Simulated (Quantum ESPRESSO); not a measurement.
Input and output of a self-consistent single point for TlBr (Pm-3m, 2 atoms in the cell) (Quantum ESPRESSO).

Level of theory: PBEsol, PSlibrary PAW (PBE) pseudopotentials (plane waves; Quantum ESPRESSO).

```yaml
crystal:
  lattice:
    - [3.99000, 0.00000, 0.00000]
    - [0.00000, 3.99000, 0.00000]
    - [0.00000, 0.00000, 3.99000]
  atoms:
    - { symbol: Tl, position: [0.00000, 0.00000, 0.00000] }
    - { symbol: Br, position: [0.50000, 0.50000, 0.50000] }
```

Reference input (self-consistent single point, DFT, PBE, plane waves, PSlibrary PAW (PBE) pseudopotentials): ecutwfc = 55 Ry; ecutrho = 330 Ry; occupations = smearing; smearing = fd; degauss = 0.00147 Ry; potentials = {Tl: Tl.pbe-dn-kjpaw_psl.1.0.0.UPF, Br: Br.pbe-n-kjpaw_psl.1.0.0.UPF}; K_POINTS = automatic 8 8 8 0 0 0; conv_thr = 1e-10 Ry; mixing_beta = 0.7. This run's input differs from it in these lines:

```diff
@@ -17,2 +17,3 @@
    degauss = 0.00147,
+   input_dft = 'pbesol',
 /
```

The program printed (abridged):

```
     Self-consistent Calculation

     iteration #  1     ecut=    55.00 Ry     beta= 0.70

     Threshold (ethr) on eigenvalues was too large:
     Diagonalizing with lowered threshold

     total energy              =   -1027.00385338 Ry
     estimated scf accuracy    <       0.04983753 Ry

     iteration #  2     ecut=    55.00 Ry     beta= 0.70

     total energy              =   -1027.01789701 Ry
     estimated scf accuracy    <       0.02604556 Ry

     iteration #  3     ecut=    55.00 Ry     beta= 0.70

     total energy              =   -1027.02380179 Ry
     estimated scf accuracy    <       0.00022264 Ry

   [... 4 blocks of this kind left out ...]

     iteration #  8     ecut=    55.00 Ry     beta= 0.70

     total energy              =   -1027.02386559 Ry
     estimated scf accuracy    <          1.7E-10 Ry

     iteration #  9     ecut=    55.00 Ry     beta= 0.70
     End of self-consistent calculation

     the Fermi energy is     6.1455 ev

!    total energy              =   -1027.02386559 Ry
     estimated scf accuracy    <          1.2E-12 Ry
     smearing contrib. (-TS)   =      -0.00000000 Ry
     internal energy E=F+TS    =   -1027.02386559 Ry

     convergence has been achieved in   9 iterations

     Forces acting on atoms (cartesian axes, Ry/au):

     atom    1 type  1   force =     0.00000000    0.00000000    0.00000000
     atom    2 type  2   force =     0.00000000    0.00000000    0.00000000

     Total force =     0.000000     Total SCF correction =     0.000000

          total   stress  (Ry/bohr**3)                   (kbar)     P=      -18.97
  -0.00012894   0.00000000   0.00000000          -18.97        0.00        0.00
   0.00000000  -0.00012894   0.00000000            0.00      -18.97        0.00
   0.00000000   0.00000000  -0.00012894            0.00        0.00      -18.97

   JOB DONE.
```

The run converged in 9 iterations. Against the reference run the pressure goes from 0.44 to -1.90 GPa and the gap on the mesh goes from 1.882 to 1.756 eV.

The starting cell has typed, rounded lattice constants, without a prior relaxation at this level. Spin-orbit coupling is off.
